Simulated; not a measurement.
**CaF2: carrier doping**

Base system: CaF$_{2}$ (space group Pmc2_1, No. 26; a = 3.470 Å, b = 4.105 Å, c = 5.876 Å; a cell from a computed database, its experimental status unchecked).

Carriers are added at fixed cell with a uniform background; the Fermi–Dirac width is that of 300 K.

The values are results of PBEsol, spin-orbit coupling left out, not measurements.

Notes on the quantities. Fermi level from band edge: Fermi level relative to the doped band's edge (positive inside the band; to 0.05 eV).

```json
[
 {"variant": "undoped", "Fermi level from band edge": "–", "gap between the host's bands": "6.32 eV", "largest internal atomic displacement": "–"},
 {"variant": "electrons 2.0×10^21 cm⁻³", "Fermi level from band edge": "+0.60 eV", "gap between the host's bands": "6.24 eV", "largest internal atomic displacement": "0.016 Å"},
 {"variant": "electrons 3.0×10^21 cm⁻³", "Fermi level from band edge": "+0.75 eV", "gap between the host's bands": "6.22 eV", "largest internal atomic displacement": "0.022 Å"},
 {"variant": "electrons 5.0×10^21 cm⁻³", "Fermi level from band edge": "+0.95 eV", "gap between the host's bands": "6.18 eV", "largest internal atomic displacement": "0.036 Å"},
 {"variant": "electrons 7.0×10^21 cm⁻³", "Fermi level from band edge": "+1.20 eV", "gap between the host's bands": "6.15 eV", "largest internal atomic displacement": "0.047 Å"},
 {"variant": "holes 2.0×10^21 cm⁻³", "Fermi level from band edge": "+0.10 eV", "gap between the host's bands": "6.50 eV", "largest internal atomic displacement": "0.014 Å"},
 {"variant": "holes 3.0×10^21 cm⁻³", "Fermi level from band edge": "+0.15 eV", "gap between the host's bands": "6.60 eV", "largest internal atomic displacement": "0.020 Å"},
 {"variant": "holes 5.0×10^21 cm⁻³", "Fermi level from band edge": "+0.20 eV", "gap between the host's bands": "6.78 eV", "largest internal atomic displacement": "0.031 Å"},
 {"variant": "holes 7.0×10^21 cm⁻³", "Fermi level from band edge": "+0.20 eV", "gap between the host's bands": "6.97 eV", "largest internal atomic displacement": "0.043 Å"}
]
```

Carriers are added with a uniform compensating background; total energy and stress of such cells depend on the potential's zero and are not compared; many-body gap narrowing is missing at this level. All runs are without spin polarisation and keep the carriers spread over the crystal; holes in the narrow F 2p bands may instead spin-polarise or self-trap, which was not tested. Whether these cells are dynamically stable was not tested either.
